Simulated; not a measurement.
## Cubic perovskite TlCdF₃: lattice parameter a by level of theory

No measured value is used here.

**Question.** Put these levels in order of the lattice parameter a that they give for cubic perovskite TlCdF₃, smallest first: LDA, PBE, PBE0, r²SCAN.

**Answer.** LDA (4.321 Å), r²SCAN (4.409 Å), PBE0 (4.445 Å), PBE (4.489 Å)

Density-functional levels without +SOC have no spin–orbit coupling. Cutoffs and k meshes differ between the levels. The program's density-functional and Hartree–Fock values are scalar-relativistic unless marked +SOC, with PAW data made under PBE.
